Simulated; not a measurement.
Br on W(110)

Surface: W(110), 3x3 cell, 3 layers, lowest layer fixed; cell 9.5 x 8.2 Å at 55°; about 4 Å thick over the host's atoms, 9 atoms held. All values below come from PBE-D3(BJ) (plane waves to 420 eV, PAW). k mesh 4 x 4 x 1. The slab states were run without spin polarisation. No spin-orbit coupling. No Hubbard U. Results hold for this slab, coverage and mesh. Barriers come from a climbing-image nudged elastic band between relaxed ends, or a saddle search from its top (force threshold 0.05 eV/Å), without zero-point or thermal terms. The saddle order is not shown. The ends were relaxed from one prepared geometry each.

| step | adsorption (eV) | barrier (eV) | reaction energy (eV) | product desorption (eV) | outcome |
|---|---|---|---|---|---|
| Br adatom hops from its lowest site to the site near above W | - | - | 0.69 | - | no image lies above the higher end, so nothing holds Br at the site above W along this path: that end is probably a stationary point kept by symmetry, not a stable site; reaction energy +0.69 eV |
| Br adatom hops by one surface period along a (3.2 Å) | - | - | 0.00 | - | the path is no single step: it dips on the way, to +0.06 eV against the start (images of the band, not relaxed states; only the highest image climbs, so other tops are lower bounds), and its highest point lies 0.24 eV over the start, 0.24 eV over the lowest state before it and 0.24 eV over the lowest state after it; reaction energy between the relaxed ends 0.00 eV |
| Br adatom hops by one surface period along b (2.7 Å) | - | - | 0.00 | - | the path is no single step: it dips on the way, to +0.02 eV against the start (images of the band, not relaxed states; only the highest image climbs, so other tops are lower bounds), and its highest point lies 0.24 eV over the start, 0.24 eV over the lowest state before it and 0.24 eV over the lowest state after it; reaction energy between the relaxed ends 0.00 eV |

A negative sign marks an exothermic change. Adsorption energies are against the free molecule and the surface state that the step starts from.
